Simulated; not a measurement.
## Effect of two layers a cell, second shifted by a/√3 one way, start P-6m2 on MoTe2

Take MoTe2 in the 2H-MoS2 type structure (space group P6_3/mmc, No. 194; a = 3.5421 Å, c = 14.1819 Å; layered, stacked along the Cartesian z axis) as the base.

Modification: the layers are restacked with both in the same orientation, whereas neighbouring layers of the base point opposite ways, so this is not a mere shift of the base's layers (two layers a cell, second shifted by a/√3 one way, start P-6m2; a/√3 is a third of the long diagonal of a hexagonal layer's cell, and shifts in brackets are in units of the in-plane vectors) and relaxed.

Calculations: unnamed code, r2SCAN+rVV10, PAW, cutoff 500 eV, no spin-orbit coupling. Settings: 11×11×3 k-points, 0.05 eV Fermi–Dirac smearing.

```json
[
 {"quantity": "volume per atom", "base": "25.68 Å³", "changed": "25.84 Å³", "shift": "+0.154 Å³"},
 {"quantity": "density", "base": "7.57 g/cm³", "changed": "7.52 g/cm³", "shift": "-0.05 g/cm³"},
 {"quantity": "shortest interatomic distance", "base": "2.721 Å", "changed": "2.721 Å", "shift": "0.000 Å"},
 {"quantity": "energy relative to the base (σ→0)", "base": "0 meV/atom", "changed": "+4 meV/atom", "shift": "+4 meV/atom"},
 {"quantity": "band gap", "base": "0.87 eV", "changed": "0.91 eV", "shift": "+0.04 eV"},
 {"quantity": "gap character (in this cell's own zone, which can be folded)", "base": "–", "changed": "indirect, Γ → K–Γ (40 % along)", "shift": "–"}
]
```

Final structure:

```
CELL_PARAMETERS angstrom
      3.54638     0.00000     0.00000
     -1.77319     3.07125     0.00000
      0.00000     0.00000    14.23276
ATOMIC_POSITIONS crystal
  Te 0.33333 0.66667 0.37407
  Mo 0.66667 0.33333 0.50000
  Te 0.33333 0.66667 0.62593
  Te 0.66667 0.33333 0.87409
  Mo 0.00000 0.00000 0.00000
  Te 0.66667 0.33333 0.12591
```

With Te present, leaving out spin-orbit coupling can change the band edges. Whether these cells are dynamically stable was not tested. k-point labels follow each cell's own Brillouin zone.
